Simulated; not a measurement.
An input (PBE-D3(BJ), PAW, 420 eV (without spin-orbit coupling)):

Input:
```yaml
crystal:
  lattice:
    - [2.9932354946, 0, 0]
    - [-1.4966177473, 2.5922179778, 0]
    - [0, 0, 22.0146875276]
  atoms:
    - { symbol: Mo, position: [0, 0, 0.3585255438] }
    - { symbol: Mo, position: [0, 0, 0.6414744562] }
    - { symbol: C, position: [0, 0, 0.8920711882] }
    - { symbol: C, position: [0, 0, 0.1079288118] }
    - { symbol: W, position: [0.3333333333, 0.6666666667, 0.4524335292] }
    - { symbol: W, position: [0.3333333333, 0.6666666667, 0.7364842915] }
    - { symbol: W, position: [0.3333333333, 0.6666666667, 0.9471291057] }
    - { symbol: W, position: [0.3333333333, 0.6666666667, 0.1631451513] }
    - { symbol: W, position: [0.6666666667, 0.3333333333, 0.5475664708] }
    - { symbol: W, position: [0.6666666667, 0.3333333333, 0.8368548487] }
    - { symbol: W, position: [0.6666666667, 0.3333333333, 0.0528708943] }
    - { symbol: W, position: [0.6666666667, 0.3333333333, 0.2635157085] }
basis: { ecutwfc: 420, ecutrho_ratio: 4, xc_grid: 2, fft_grid_basis: typed }
kpoints: { mp_grid: { grid: [18, 18, 3] } }
hamiltonian:
  xc: pbe
  dispersion: d3bj
  pseudopotentials: { kind: paw }
scf: { occupations: { method: fermi_dirac, width: 0.05 }, convergence: { dr2_threshold: 0.0000000012 } }
output: { forces: true, stress: true }
checkpoint: { write: state.ck, write_every: 1000 }
```

Task: Which symmetry and how many k-points will the program report, and about how many plane waves at Γ?

Result: Space group P-3m1 (ITA 164) with 12 operations, k-points 101 of 972, and 3253 plane waves at Γ.

Each cell is one ordered arrangement of few atoms, which overstates ordering effects compared with a random alloy. Whether these cells are dynamically stable was not tested. The final runs are not spin-polarised. The cell was made from W2C by putting Mo on half of the carbon sites, a hypothetical substitution (12 atoms, P-3m1). On relaxation the cell shrank in plane and lengthened along c, but kept its space group and the order of its layers.
